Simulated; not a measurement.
Consider TiTe₂ in the CdI2 type structure (space group P-3m1, No. 164; a = 3.7840 Å, c = 6.6016 Å; layered, stacked along the Cartesian z axis).

Structures relaxed with r2SCAN+rVV10/PAW, no spin-orbit coupling.

Base:

Simulated powder pattern, Cu Kα, λ = 1.54184 Å (kinematic, ideal powder, no thermal factors, no anomalous dispersion; the 14 strongest lines at most, above 2 %, up to 2θ = 90°):

```tsv
2θ (°)	I/Imax (%)	hkl
27.01	18	(002)
27.21	7.8	(100)
30.45	100	(011)
38.72	31	(102)
48.09	25	(110)
49.92	23	(103)
56.02	15	(112)
58.00	16	(201)
63.37	7.0	(022)
71.83	7.8	(023)
76.61	12	(114)
78.03	6.6	(015)
78.58	13	(121)
83.33	6.4	(212)
```

Perturbation: cell and atoms relaxed at a pressure of 0.7 GPa.

Problem. Predict the new powder pattern.

Solution. 
Simulated powder pattern, Cu Kα, λ = 1.54184 Å (kinematic, ideal powder, no thermal factors, no anomalous dispersion; the 14 strongest lines at most, above 2 %, up to 2θ = 90°):

```json
[
 {"2θ (°)": "27.34", "I/Imax (%)": "7.8", "hkl": "(100)"},
 {"2θ (°)": "27.36", "I/Imax (%)": "18", "hkl": "(002)"},
 {"2θ (°)": "30.65", "I/Imax (%)": "100", "hkl": "(011)"},
 {"2θ (°)": "39.07", "I/Imax (%)": "31", "hkl": "(102)"},
 {"2θ (°)": "48.33", "I/Imax (%)": "24", "hkl": "(110)"},
 {"2θ (°)": "50.46", "I/Imax (%)": "22", "hkl": "(103)"},
 {"2θ (°)": "56.43", "I/Imax (%)": "15", "hkl": "(112)"},
 {"2θ (°)": "58.32", "I/Imax (%)": "16", "hkl": "(201)"},
 {"2θ (°)": "63.81", "I/Imax (%)": "7.0", "hkl": "(022)"},
 {"2θ (°)": "72.46", "I/Imax (%)": "7.5", "hkl": "(023)"},
 {"2θ (°)": "77.44", "I/Imax (%)": "11", "hkl": "(114)"},
 {"2θ (°)": "79.05", "I/Imax (%)": "13", "hkl": "(121)"},
 {"2θ (°)": "79.10", "I/Imax (%)": "6.4", "hkl": "(015)"},
 {"2θ (°)": "83.91", "I/Imax (%)": "6.4", "hkl": "(212)"}
]
```

The indices refer to the base's conventional cell; one index is shown for lines that coincide.

Load acts through the strain it causes; cell and atoms are relaxed under it. No phonon test of stability was made. The final runs are not spin-polarised.
